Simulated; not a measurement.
## TlBr: thickness series

The parent structure is TlBr in the CsCl type structure (space group Pm-3m, No. 221; a = 3.915 Å). Axes: x, y, z lie along the cube axes.

Free-standing slabs (2 atom(s) a layer) normal to [110] with 15 Å of vacuum; in-plane cell held at bulk.

Level of theory: PBEsol, PAW, 420 eV (scalar-relativistic without spin-orbit coupling), earlier PAW set.

Notes on the quantities. excess energy per area of both faces: slab less bulk energy over the cell's area: twice a surface energy.

| change | band gap | excess energy per area of both faces | thickness between the outermost nuclei | gap character |
|---|---|---|---|---|
| base | 1.59 eV | – | – | – |
| 1 layer | 1.38 eV | – | – | indirect, Y → X |
| 2 layers | 2.50 eV | 0.27 J/m² | 2.56 Å | indirect, X → Y |
| 3 layers | 1.71 eV | 0.34 J/m² | 5.44 Å | indirect, Y → X |
| 4 layers | 2.02 eV | 0.31 J/m² | 8.15 Å | indirect, X → Y |
| 5 layers | 1.75 eV | 0.32 J/m² | 10.96 Å | indirect, Y → X |
| 6 layers | 1.85 eV | 0.31 J/m² | 13.70 Å | direct at Y |
| 7 layers | 1.71 eV | 0.32 J/m² | 16.48 Å | indirect, Y → X |

The excess energy carries the mismatch between the slab's and the bulk's meshes. Spin-orbit coupling, missing from the scalar runs, can matter with Tl. Stability against distortions was not tested. Labels are those of the standard path for the cell's own space group.
